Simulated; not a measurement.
Run on the (101) slab of WS2 (cut from a parent of space group no. 194; 12 atoms in the cell): self-consistent single point

Computed with PBEsol, PAW files made with PBE (plane waves).

This input was run:

Input:
```yaml
# WS2
crystal:
  lattice:
    - [3.111620, 0.000000, 0.000000]
    - [-1.555810, 12.965503, 0.000000]
    - [0.000000, 0.000000, 21.195900]
  atoms:
    - { symbol: W, position_ang: [1.555810, 1.234446, 9.474101] }
    - { symbol: W, position_ang: [1.555810, 7.810549, 9.024494] }
    - { symbol: W, position_ang: [-0.000002, 0.674375, 12.171491] }
    - { symbol: W, position_ang: [0.000000, 7.250465, 11.721905] }
    - { symbol: S, position_ang: [1.555810, 5.946032, 10.498499] }
    - { symbol: S, position_ang: [1.555810, 3.098963, 7.999990] }
    - { symbol: S, position_ang: [1.555812, 12.522122, 10.048997] }
    - { symbol: S, position_ang: [-0.000000, 9.488363, 8.449597] }
    - { symbol: S, position_ang: [-0.000002, 5.385961, 13.195910] }
    - { symbol: S, position_ang: [-0.000002, 2.538892, 10.697401] }
    - { symbol: S, position_ang: [0.000000, 11.962051, 12.746409] }
    - { symbol: S, position_ang: [1.555812, 8.928292, 11.147009] }
kpoints:
  mp_grid: { grid: [8, 8, 1] }
hamiltonian:
  xc: pbesol
  pseudopotentials: { paw: { folder: ./paw }, kind: paw }
efield:
  axis: 3
  dipole_correction: true
scf:
  occupations: { method: methfessel_paxton, width: 0.0147 Ry }
output:
  forces: true
  eigenvalues: true
```

Log, with long lists cut:

```
WARN the atoms were moved onto the symmetric positions of the space group found under crystal.symmetry.tolerance 1.0e-5 (fractional …
WARN basis.ecutwfc = 420 eV, the default
WARN dft: RAYON_NUM_THREADS=1 ignored (pool sized by the plan → 1); use --threads N
Pseudopotentials: kind: paw
Pseudopotential: W, paw, valence charge 14
Pseudopotential: S, paw, valence charge 6
Crystal: 12 atoms, lattice volume = 855.121 Å³
Basis set: ecut = 420 eV, 16685 PW (Γ), exchange–correlation on 48×180×288 points (8 copies of the dense FFT grid, shifted against one another)
Bands: 64, of which v1, the nominal top of the filled ones, is band 52 counted from 1 (51 counted from 0)
Symmetry: 2 space group operations
k-points: 21 of 64 (time reversal used)
PAW frozen core: W, regenerated for the run's functional, and the local potential with it
PAW frozen core: S, regenerated for the run's functional, and the local potential with it
Initial density: superposition of atomic densities (neutral atoms: chi_scale 0, normalization atom)
Initial wavefunctions: pseudopotential atomic-orbital guess
Eigensolver: davidson
Functional: x = pbesol(κ = 0.804, μ = 0.12345679012345678), c = pbesol(β = 0.046)
SCF iter   1: F=—  HF=-48111.016313 eV  |F-HF|=—  |Δ(HF+E_count)|=         —  Δρ=2.93e-2  dr2=1.66e1  ethr=3.10e-3  p=0.000 e·Å  D=6.53e-13 V/Å  ΔV_dip=-0.00 eV  dr2_dipole=6.87e-10  V_vac-E_F(+/−)=6.05/6.05 eV  ⟨swp⟩=8.1  Hψ=6990  notcnv=0
all-band conjugate gradients solve this SCF's bands
efield: sawtooth ramp at fractional position 0.9500 (placed from the atoms, in the widest stretch of the axis that holds none …
preconditioner: auto → LDOS
SCF iter   2: F=—  HF=-48109.317843 eV  |F-HF|=—  |Δ(HF+E_count)|=    1.70e0  S|Δr|=    0.00e0  Δρ=2.11e-2  dr2=6.88e0  ethr=3.10e-3  p=0.000 e·Å  D=3.12e-5 V/Å  ΔV_dip=-0.00 eV  dr2_dipole=1.26e-5  V_vac-E_F(+/−)=5.01/5.01 eV  ⟨swp⟩=3.1  Hψ=3491  [...]
   [... lines left out ...]
SCF iter   8: F=—  HF=-48107.638374 eV  |F-HF|=—  |Δ(HF+E_count)|=   1.67e-5  S|Δr|=    0.00e0  Δρ=4.88e-5  dr2=8.18e-5  ethr=2.18e-7  p=0.000 e·Å  D=4.77e-6 V/Å  ΔV_dip=-0.00 eV  dr2_dipole=7.85e-11  V_vac-E_F(+/−)=5.35/5.35 eV  ⟨swp⟩=2.2  Hψ=2001  [...]
SCF iter   9: F=—  HF=-48107.638477 eV  |F-HF|=—  |Δ(HF+E_count)|=   1.03e-4  S|Δr|=    0.00e0  Δρ=1.52e-5  dr2=5.98e-6  ethr=7.86e-8  p=0.000 e·Å  D=3.97e-6 V/Å  ΔV_dip=-0.00 eV  dr2_dipole=3.46e-10  V_vac-E_F(+/−)=5.35/5.35 eV  ⟨swp⟩=1.5  Hψ=1525  [...]
SCF iter  10: F=—  HF=-48107.638478 eV  |F-HF|=—  |Δ(HF+E_count)|=   9.78e-7  S|Δr|=    0.00e0  Δρ=4.79e-6  dr2=3.76e-7  ethr=5.75e-9  p=0.000 e·Å  D=3.85e-6 V/Å  ΔV_dip=-0.00 eV  dr2_dipole=9.43e-12  V_vac-E_F(+/−)=5.35/5.35 eV  ⟨swp⟩=2.2  Hψ=1982  [...]
SCF iter  11: F=-48107.638478 eV  HF=-48107.638478 eV  |F-HF|=3.61e-8  |Δ(HF+E_count)|=   5.26e-7  S|Δr|=    0.00e0  Δρ=1.93e-6  dr2=7.81e-8  ethr=9.62e-11  p=0.000 e·Å  D=3.67e-6 V/Å  ΔV_dip=-0.00 eV  dr2_dipole=6.69e-12  V_vac-E_F(+/−)=5.35/5.35 [...]
SCF 1 converged in 11 iterations: F = -48107.638478 eV  dr2 = 7.81e-8
SCF converged after 11 iterations
Stability not checked (fill_not_monotonic)
Free energy (F): -48107.638478 eV
Harris-Foulkes:  -48107.638478 eV  (|F-HF|=3.61e-8)
Internal energy: -48107.585743 eV  (E = F + TS)
E sigma→0 (E₀):  -48107.625294 eV
Entropy (-TS):   -0.052736 eV (-4.395 meV/atom)
Fermi energy:    -1.145826 eV
Step filling:    the computed levels leave a gap of 0.0003 eV = 0.0 smearing widths
Dipole field:    D = 0.000002 V/Å  (p = 0.000009 e·Å, saw-weighted, corrected)
Work function:   Φ+ = 5.3544 eV   Φ− = 5.3545 eV
Levels:          The Fermi level and band energies are counted from a zero that moves with the ramp; work functions are not
--- Per-component energies (eV) ---
  E_band       = -2023.018596
  E_kinetic    = 2514.361228
  E_local      = -54198.015078  (includes V_loc(G=0)·N_el)
  E_nonlocal   = 189.274049
  E_hartree    = 25885.533511
  E_xc         = -1752.938495
  E_vxc        = -1565.603471  (∫ρ·V_xc dr)
  E_paw        = -38542.495209  (= ΣΔE_a)
  E_vpaw       = -734.127978  (= ΣTr[D̂ρ^β])
  E_aug_tail   = 0.000610  (compensation charges beyond the density's cutoff)
  E_efield     = 0.000000  (sawtooth field / dipole correction)
  E_vefield    = -0.000000  (∫n·V_field dr)
  E_ewald      = 17795.310614
  E_core_change = 1.383026  (= ΣΔE_core)
  E_smearing   = -0.052736  (= −TS)
  E_closure    = -0.000000  (closes the sum)
  Σ components = -48107.638478   (vs F -48107.638478, Δ=0.00e0)
--- Forces (eV/Å), atoms counted from 1 ---
  atom   1  W      0.00000000     3.14443545     0.79897782
  atom   2  W      0.00000000     2.23509849     2.23000259
  atom   3  W     -0.00000000    -2.23497622    -2.23021648
   [... lines left out ...]
  atom   8  S     -0.00000000    -1.52608361    -0.53275262
  atom   9  S      0.00000000     1.79374143    -0.07794423
  atom  10  S      0.00000000     0.01951163     0.84018693
  atom  11  S      0.00000000     1.52639161     0.53268023
  atom  12  S      0.00000000     0.62750841     0.02882054
  max |Σ_I F_I| component: 8.10e-6 eV/Å
--- Band table (eV; the first three rows and the last of 21) ---
  k-point 0: bands = ["-75.5091", "-75.5090", "-75.4821", "-75.4820", "-39.9881", "-39.9881", "-39.7744", "-39.7744", "-39.6950", "-39.6949", "-39.6784", "-39.6784", "-39.6400", "-39.6400", "-39.3816", "-39.3816", "-15.9672", "-15.8536", "-14.6946", [...]
  k-point 1: bands = ["-75.5091", "-75.5090", "-75.4821", "-75.4820", "-39.9881", "-39.9881", "-39.7744", "-39.7744", "-39.6950", "-39.6949", "-39.6784", "-39.6784", "-39.6400", "-39.6400", "-39.3816", "-39.3816", "-15.9635", "-15.8584", "-14.6870", [...]
  k-point 2: bands = ["-75.5091", "-75.5090", "-75.4821", "-75.4820", "-39.9881", "-39.9881", "-39.7744", "-39.7744", "-39.6950", "-39.6949", "-39.6784", "-39.6784", "-39.6400", "-39.6400", "-39.3816", "-39.3816", "-15.9527", "-15.8717", "-14.6658", [...]
  k-point 20: bands = ["-75.4964", "-75.4963", "-75.4721", "-75.4720", "-40.0207", "-40.0207", "-39.8824", "-39.8824", "-39.7828", "-39.7827", "-39.6674", "-39.6673", "-39.6240", "-39.6240", "-39.6137", "-39.6137", "-14.5035", "-14.4581", [...]
```

The run converged in 11 iterations.

The starting cell comes from a database of computed structures (which also holds hypothetical and non-ambient phases and stackings), without a prior relaxation at this level. The slab is cut from that crystal, and its faces are unrelaxed. Its lattice was rescaled in the plane by a random factor within 2.5 % of one. Spin-orbit coupling is off. Spin polarisation is off. Forces in this geometry exceed 1 eV/Å.

Cost on one core of a shared machine: roughly 2 min.
